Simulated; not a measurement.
A 54-atom cell of Zn on the Mo site in bcc Mo, charge 0, off equilibrium (a step of a relaxation). All values below come from PBE, PAW (plane waves to 420 eV). 4×4×4 shifted k-points, no spin polarisation. The relaxation began from host sites. No random moves were made, so the site's symmetry is held.

```
54
Lattice="9.482 0.000 0.000 0.000 9.482 0.000 0.000 0.000 9.482" Properties=species:S:1:pos:R:3 pbc="T T T"
Zn     0.000     0.000     0.000
Mo     1.643     1.643     1.643
Mo     0.000     0.000     3.066
Mo     1.569     1.569     4.741
Mo     0.000     0.000     6.417
Mo     1.643     1.643     7.839
Mo     0.000     3.066     0.000
Mo     1.569     4.741     1.569
Mo     0.000     3.172     3.172
Mo     1.571     4.741     4.741
Mo     0.000     3.172     6.311
Mo     1.569     4.741     7.913
Mo     0.000     6.417     0.000
Mo     1.643     7.839     1.643
Mo     0.000     6.311     3.172
Mo     1.569     7.913     4.741
Mo     0.000     6.311     6.311
Mo     1.643     7.839     7.839
Mo     3.066     0.000     0.000
Mo     4.741     1.569     1.569
Mo     3.172     0.000     3.172
Mo     4.741     1.571     4.741
Mo     3.172     0.000     6.311
Mo     4.741     1.569     7.913
Mo     3.172     3.172     0.000
Mo     4.741     4.741     1.571
Mo     3.173     3.173     3.173
Mo     4.741     4.741     4.741
Mo     3.173     3.173     6.310
Mo     4.741     4.741     7.911
Mo     3.172     6.311     0.000
Mo     4.741     7.913     1.569
Mo     3.173     6.310     3.173
Mo     4.741     7.911     4.741
Mo     3.173     6.310     6.310
Mo     4.741     7.913     7.913
Mo     6.417     0.000     0.000
Mo     7.839     1.643     1.643
Mo     6.311     0.000     3.172
Mo     7.913     1.569     4.741
Mo     6.311     0.000     6.311
Mo     7.839     1.643     7.839
Mo     6.311     3.172     0.000
Mo     7.913     4.741     1.569
Mo     6.310     3.173     3.173
Mo     7.911     4.741     4.741
Mo     6.310     3.173     6.310
Mo     7.913     4.741     7.913
Mo     6.311     6.311     0.000
Mo     7.839     7.839     1.643
Mo     6.310     6.310     3.173
Mo     7.913     7.913     4.741
Mo     6.310     6.310     6.310
Mo     7.839     7.839     7.839
```

Q: Which atoms (counted from 1) feel the largest forces, and how much energy is released from this step to the end of the relaxation?

A: 
```json
[
 {"atom": "Mo2", "Fx": "-0.73", "Fy": "-0.73", "Fz": "-0.73", "size (eV/Å)": "1.26"},
 {"atom": "Mo6", "Fx": "-0.73", "Fy": "-0.73", "Fz": "0.73", "size (eV/Å)": "1.26"},
 {"atom": "Mo14", "Fx": "-0.73", "Fy": "0.73", "Fz": "-0.73", "size (eV/Å)": "1.26"},
 {"atom": "Mo18", "Fx": "-0.73", "Fy": "0.73", "Fz": "0.73", "size (eV/Å)": "1.26"},
 {"atom": "Mo50", "Fx": "0.73", "Fy": "0.73", "Fz": "-0.73", "size (eV/Å)": "1.26"},
 {"atom": "Mo54", "Fx": "0.73", "Fy": "0.73", "Fz": "0.73", "size (eV/Å)": "1.26"},
 {"atom": "Mo42", "Fx": "0.73", "Fy": "-0.73", "Fz": "0.73", "size (eV/Å)": "1.26"},
 {"atom": "Mo38", "Fx": "0.73", "Fy": "-0.73", "Fz": "-0.73", "size (eV/Å)": "1.26"}
]
```
From this step to the end, the energy falls by 0.60 eV. The step overshot and lies above the start: from the host sites, the whole relaxation lowers the energy by only 0.11 eV.
